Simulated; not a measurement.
O vacancy (V_O) in beta Ga2O3

Method: PBE, PAW (plane waves to 420 eV). The supercell holds 160 host sites (1×4×2 repeats of a cell of 20 atoms), with a Γ-point k-point sampling for the final energies. Site at the start: a threefold-coordinated O site, between two tetrahedral Ga and one octahedral Ga. Energies of charged states are corrected for periodic images (point charge plus alignment at distant sites). Dielectric constants: PBE linear response of the host. Host gap at this level: 2.01 eV. Zone-centre sampling of a cell this small can put levels off by half an eV or more. The semilocal functional narrows the gap, so deep levels can fall outside it. Spin–orbit coupling is left out. Each state is the lowest found from its start.

Formation energies E_f are given with the Fermi level at the valence-band maximum. Chemical conditions: Ga-rich (Δμ(O) = -3.04 eV; only phases computed here count, gases as isolated molecules at 0 K); O-rich (Δμ(O) = 0.00 eV; only phases computed here count, gases as isolated molecules at 0 K). Reference phases: O: O2 molecule in a box.

Charges with a result: +2, +1, 0, −1. Others weren't obtained, and one of them could lie lower, also by skipping a charge.

| charge | moment (μB) | point group | largest move off a lattice site (Å) | image correction with alignment (eV) | E_f, Ga-rich (eV) | E_f, O-rich (eV) |
|---|---|---|---|---|---|---|
| +2 | not spin-polarised | Cs | 0.84 | 0.35 | -1.50 | 1.54 |
| +1* | quenched | – | 0.82 | – | – | – |
| 0* | not spin-polarised | Cs | 0.79 | – | – | – |
| −1* | quenched | – | 0.26 | – | – | – |

* At this level the carrier isn't localised at the defect: at charge +1 electrons occupy the conduction band; at charge 0 electrons occupy the conduction band; at charge −1 electrons occupy the conduction band. The runs at +1 and 0 kept the wide outward relaxation of charge +2, while −1 ended in a different geometry with much smaller moves. A lower, localised neutral state may thus have been missed: these rows don't show that the vacancy is a shallow donor, and no level is given.

Point groups are those of the whole cell at tolerances of 0.03 and 0.1 Å ("near" where only the looser one holds); none is given for unsettled states.

Starting moments that weren't kept: charge +1 began with 1 μB and ended with 0.0; charge −1 began with 1 μB and ended with 0.0.

Flagged in the runs: a host whose relaxation on this sampling wasn't shown to rest, a strain field that reaches the edge of the cell, zone-centre sampling.

All states together cost about 2.9 core-hours (a rough figure).
